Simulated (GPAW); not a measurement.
**Worked example: self-consistent single point of FeAs₂ (P1, 6 atoms in the cell) in GPAW**

Method: LDA (Perdew-Wang 92), GPAW PAW datasets LDA (gpaw-data 1.0.1) (plane waves; GPAW).

Input:

```python
from ase import Atoms
from ase.units import GPa
from gpaw import GPAW

atoms = Atoms(['Fe', 'Fe', 'As', 'As', 'As', 'As'],
              cell=[[5.246100, 0.000000, 0.000000],
                    [0.000000, 5.960220, 0.000000],
                    [0.000000, 0.000000, 2.873880]],
              positions=[[0.025124, -0.028579, 0.008205],
                         [2.539139, 2.978560, 1.429017],
                         [0.977123, 2.162493, -0.047258],
                         [4.337685, 3.813802, 0.011797],
                         [3.538043, 0.871974, 1.417760],
                         [1.698136, 5.102294, 1.491302]],
              pbc=True)

calc = GPAW(mode={'name': 'pw', 'ecut': 850},
            xc='LDA',
            kpts=(3, 3, 5),
            occupations={'name': 'fermi-dirac', 'width': 0.01},
            nbands=-4,
            convergence={'bands': -2},
            symmetry={'symmorphic': False, 'tolerance': 0.0005},
            maxiter=100)

atoms.calc = calc

energy = atoms.get_potential_energy()
print('Energy (eV):', round(energy, 6))
forces = atoms.get_forces()
print('Forces (eV/Ang):')
print(forces.round(5))
stress = atoms.get_stress()
print('Stress (GPa, Voigt):', (stress / GPa).round(4))
```

Output, abridged:

```
Input parameters:
  convergence: {bands: -2}
  kpts: [3 3 5]
  maxiter: 100
  mode: {ecut: 850,
         name: pw}
  nbands: -4
  occupations: {name: fermi-dirac,
                width: 0.01}
  symmetry: {symmorphic: False,
             tolerance: 0.0005}

species:
  Fe:
    name: Iron
    Z: 26.0
    valence: 8
    core: 18
    charge: 0.0
    file: Fe.LDA.gz

    # Using partial waves for Fe as LCAO basis

  As:
    name: Arsenic
    Z: 33.0
    valence: 5
    core: 28
    charge: 0.0
    file: As.LDA.gz

    # Using partial waves for As as LCAO basis

Reference energy: -314795.510037  # eV

Spin-paired calculation

Convergence criteria:
 Maximum [total energy] change in last 3 cyles: 0.0005 eV / valence electron
 Maximum integral of absolute [dens]ity change: 0.0001 electrons / valence electron
 Maximum integral of absolute [eigenst]ate change: 4e-08 eV^2 / valence electron
 Maximum number of scf [iter]ations: 100

Symmetries present (total): 1
Symmetries with fractional translations: 0
45 k-points: 3 x 3 x 5 Monkhorst-Pack grid
23 k-points in the irreducible part of the Brillouin zone
       k-points in crystal coordinates                weights
   0:     0.00000000    0.00000000    0.00000000          1/45
   1:     0.00000000    0.00000000    0.20000000          2/45
   2:     0.00000000    0.00000000    0.40000000          2/45
   [... 7 lines left out ...]
          ...
  22:     0.33333333    0.33333333    0.40000000          2/45

Wave functions: Plane wave expansion
  Cutoff energy: 850.000 eV
  Number of coefficients (min, max): 5033, 5092
  Pulay-stress correction: 0.000000 eV/Ang^3 (de/decut=0.000000)

Occupation numbers: Fermi-Dirac:
  width: 0.0100  # eV

Eigensolver

Densities:
  Coarse grid: 36*42*20 grid
  Fine grid: 72*84*40 grid
  Total Charge: 0.000000

Density mixing:
  Method: separate
  Backend: pulay
  Linear mixing parameter: 0.05
  old densities: 5
  Damping of long wavelength oscillations: 50

Hamiltonian:
  XC and Coulomb potentials evaluated on a 72*84*40 grid
  External potential:
    NoExternalPotential

Number of atoms: 6
Number of atomic orbitals: 34
Number of bands in calculation: 22
Number of valence electrons: 36
Bands to converge: 20

Density initialized from atomic densities
  22 bands from LCAO basis set

Atomic positions and initial magnetic moments

Positions:
   0 Fe     0.025124   -0.028579    0.008205    ( 0.0000,  0.0000,  0.0000)
   1 Fe     2.539139    2.978560    1.429017    ( 0.0000,  0.0000,  0.0000)
   2 As     0.977123    2.162493   -0.047258    ( 0.0000,  0.0000,  0.0000)
   3 As     4.337685    3.813802    0.011797    ( 0.0000,  0.0000,  0.0000)
   4 As     3.538043    0.871974    1.417760    ( 0.0000,  0.0000,  0.0000)
   5 As     1.698136    5.102294    1.491302    ( 0.0000,  0.0000,  0.0000)

Unit cell:
           periodic     x           y           z      points  spacing
  1. axis:    yes    5.246100    0.000000    0.000000    36     0.1457
  2. axis:    yes    0.000000    5.960220    0.000000    42     0.1419
  3. axis:    yes    0.000000    0.000000    2.873880    20     0.1437

  Lengths:   5.246100   5.960220   2.873880
  Angles:   90.000000  90.000000  90.000000

Effective grid spacing dv^(1/3) = 0.1438

     iter     time        total  log10-change:
                         energy   eigst   dens
iter:   1 --:--:--   -47.232964   +0.74
iter:   2 --:--:--   -45.055251   +0.12  -0.89
iter:   3 --:--:--   -44.604011   -0.08  -1.01
iter:   4 --:--:--   -44.642483   +0.05  -1.11
iter:   5 --:--:--   -44.238143   -1.07  -1.36
iter:   6 --:--:--   -44.133787   -0.83  -1.62
iter:   7 --:--:--   -44.138019   -1.17  -1.89
iter:   8 --:--:--   -44.087715   -1.19  -1.78
iter:   9 --:--:--   -44.159528   -1.43  -2.13
iter:  10 --:--:--   -44.063732   -1.63  -1.92
iter:  11 --:--:--   -44.069666   -2.00  -2.33
iter:  12 --:--:--   -44.065598c  -2.92  -2.50
iter:  13 --:--:--   -44.065807c  -3.17  -2.76
iter:  14 --:--:--   -44.066309c  -3.28  -2.86
iter:  15 --:--:--   -44.065604c  -3.46  -2.93
iter:  16 --:--:--   -44.065654c  -3.69  -3.31
iter:  17 --:--:--   -44.065661c  -3.85  -3.36
iter:  18 --:--:--   -44.065701c  -3.87  -3.52
iter:  19 --:--:--   -44.065662c  -4.09  -3.53
iter:  20 --:--:--   -44.065656c  -4.29  -3.75
iter:  21 --:--:--   -44.065652c  -4.46  -3.89
iter:  22 --:--:--   -44.065654c  -4.35  -4.07c
iter:  23 --:--:--   -44.065656c  -4.59  -4.08c
iter:  24 --:--:--   -44.065654c  -4.89  -4.08c
iter:  25 --:--:--   -44.065654c  -4.97  -4.25c
iter:  26 --:--:--   -44.065655c  -4.98  -4.35c
iter:  27 --:--:--   -44.065654c  -5.31  -4.46c
   [... 11 lines left out ...]
iter:  39 --:--:--   -44.065654c  -6.86  -5.86c
iter:  40 --:--:--   -44.065654c  -7.00  -6.00c
iter:  41 --:--:--   -44.065654c  -7.10  -6.02c
iter:  42 --:--:--   -44.065654c  -7.19  -6.18c
iter:  43 --:--:--   -44.065654c  -7.30  -6.28c
iter:  44 --:--:--   -44.065654c  -7.42c -6.36c

Converged after 44 iterations.

Dipole moment: (-0.231809, 1.027831, 0.633380) |e|*Ang

Energy contributions relative to reference atoms: (reference = -314795.510037)

Kinetic:        +55.670083
Potential:      -48.396564
External:        +0.000000
XC:             -51.546996
Entropy (-ST):   -0.000000
Local:           +0.207823
SIC:             +0.000000
--------------------------
Free energy:    -44.065654
Extrapolated:   -44.065654

Showing only first 2 kpts
 Kpt  Band  Eigenvalues  Occupancy
  0    16      8.67642    2.00000
  0    17      8.76553    2.00000
  0    18     10.47556    0.00000
  0    19     11.34862    0.00000

  1    16      8.41088    2.00000
  1    17      8.47693    2.00000
  1    18      9.20913    0.00000
  1    19     10.53519    0.00000

Fermi level: 9.00171

Gap: 0.337 eV
Transition (v -> c):
  (s=0, k=6, n=17, [0.00, 0.33, 0.20]) -> (s=0, k=2, n=18, [0.00, 0.00, 0.40])
Direct/indirect transitions are different
Direct gap: 0.573 eV
Transition at: (s=0, k=2, n=17, [0.00, 0.00, 0.40])
Energy (eV): -44.065654

Forces in eV/Ang:
  0 Fe   -0.49731    0.63252   -0.02002
  1 Fe    1.70167    0.31427   -0.06574
  2 As   -0.89578   -0.65636    0.31498
  3 As   -0.50750   -0.09914   -0.04901
  4 As    0.51356   -0.70048    0.08854
  5 As   -0.31462    0.50921   -0.26875

Stress tensor:
     0.032390    -0.000489     0.004191
    -0.000489     0.041458     0.000257
     0.004191     0.000257     0.030035
Stress (GPa, Voigt): [ 5.1895  6.6422  4.8121  0.0412  0.6714 -0.0783]
```

The run converged in 44 iterations. GPAW prints stress with tension positive.

The starting cell comes from a database of computed structures (which also holds hypothetical and non-ambient phases and stackings), without a prior relaxation at this level. Its atoms were displaced at random from the sites of space group no. 58. With a pressure of about -6 GPa the cell is away from its equilibrium volume at this level. Forces in this geometry exceed 1 eV/Å. Another mesh or the band path of this cell gives a smaller gap, so this value is not converged in the mesh.

Cost on one core of a shared machine: roughly 90 s.
